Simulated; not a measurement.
The parent structure is BPO4 (space group I-4, No. 82; a = 4.379 Å, c = 6.667 Å). Axes: x, y, z lie along a, b, c of the conventional cell.

It is then changed as follows: the symmetric strain tensor [0.0010 0.0072 -0.0001; 0.0072 -0.0087 -0.0131; -0.0001 -0.0131 -0.0172]; the atoms relax in the strained cell.

Levels (PAW): PBEsol (420 eV, no SOC); r2SCAN (500 eV, no SOC); HSE06 (420 eV, no spin-orbit coupling).

At the geometry relaxed with PBEsol, these levels gave the following band gaps, in shuffled order: (a) 8.16 eV, (b) 9.42 eV, (c) 7.34 eV.

### Question
Match each gap to its level.

### Answer
(a) r2SCAN; (b) HSE06; (c) PBEsol.

Single points use the geometry relaxed with PBEsol. HSE06 was sampled on its mesh, a few special points and the semilocal edge points, so its gap is an upper bound. Stability against distortions was not tested.
